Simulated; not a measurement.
A computed series for Y: response to strain

Base system: Y in the hcp (Mg type) structure (space group P6_3/mmc, No. 194; relaxed with 0.1 eV smearing).

```
CELL_PARAMETERS angstrom
      3.65235     0.00000     0.00000
     -1.82617     3.16303     0.00000
      0.00000     0.00000     5.70294
ATOMIC_POSITIONS crystal
  Y  0.33333 0.66667 0.75000
  Y  0.66667 0.33333 0.25000
```

Cartesian axes are those of the cell as printed.

Strains are applied to the cell and any free atomic positions relax; under biaxial strain the out-of-plane vector relaxes too; under stress the whole cell relaxes.

The values are results of plane-wave PAW DFT at the PBE level (unnamed code 420 eV), no spin-orbit coupling, not measurements.

Notes on the quantities. energy relative to the base: free energy F.

```tsv
change	energy relative to the base	volume per atom	space group
base	0 meV/atom	32.94 Å³	P6_3/mmc (No. 194)
biaxial strain +0.55 %, plane normal [001], relaxed out of plane	–	33.21 Å³	P6_3/mmc (No. 194)
uniaxial strain ε_yy = +0.90 %	+0.6 meV/atom	33.24 Å³	Cmcm (No. 63)
uniaxial stress, 8 GPa tension along x	+0.260 eV/atom	36.56 Å³	–
uniaxial stress, 0.5 GPa compression along z	+0.4 meV/atom	32.81 Å³	P6_3/mmc (No. 194)
```

Beyond what the load breaks, stability against distortions was not tested. The final runs are not spin-polarised. Under uniaxial stress, 8 GPa tension along x the cell changed shape so far that it is another structure.
